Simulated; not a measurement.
Start from GaN in the zinc blende structure (space group F-43m, No. 216).

```xyz
2
Lattice="0.0000 2.2490 2.2490 2.2490 0.0000 2.2490 2.2490 2.2490 0.0000" Properties=species:S:1:pos:R:3 pbc="T T T"
N      3.3736     3.3736     3.3736
Ga     0.0000     0.0000     0.0000
```

Cartesian axes are those of the cell as printed.

Level of theory: PBEsol/PAW, no spin-orbit coupling.

Base values:

| Property | Value |
|---|---|
| Band gap | 1.70 eV |
| Smallest direct gap | 1.70 eV |
| Shortest interatomic distance | 3.681 bohr |

The change: a free-standing slab of 1 layer (2 atoms, 2 a layer) is cut normal to [110], with 15 Å of vacuum and the in-plane cell held at bulk while the atoms relax. A layer this thin is a flat array of separate zigzag Ga–N chains, each atom with two nearest neighbours, rather than a connected sheet.

Task: How does this affect the band gap?

Result: The band gap shrinks by 0.08 eV, from 1.70 eV to 1.62 eV.

Task: What does the calculation give for the smallest direct gap after the change?

Result: The smallest direct gap grows by 0.27 eV to 1.97 eV.

Task: What happens to the gap character?

Result: The gap character comes out as indirect, U → Γ.

Task: How does this affect the shortest interatomic distance?

Result: The shortest interatomic distance drops by 0.4585 bohr (3.681 bohr → 3.222 bohr).

Stability against distortions was not tested. This is not the structure that GaN has at room temperature and ambient pressure. k-point labels follow each cell's own Brillouin zone.
